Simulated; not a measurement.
One structure in several materials: (100) film, 6 layers, bare. Model cells with vacuum, each cut from its own PBE crystal and relaxed in the symmetry of the start; in-plane lattice held, smallest surface cell. Spin was allowed only where a name says so.

Candidates: Ta (bcc); K (bcc); Nb (bcc); Li (bcc). Scalar-relativistic, no spin-orbit coupling.

Problem. Rank these by work function (lowest first), as PBE gives it.

Solution. K (bcc) (2.2 eV), Li (bcc) (3.0 eV), Nb (bcc) (3.6 eV), Ta (bcc) (3.8 eV)
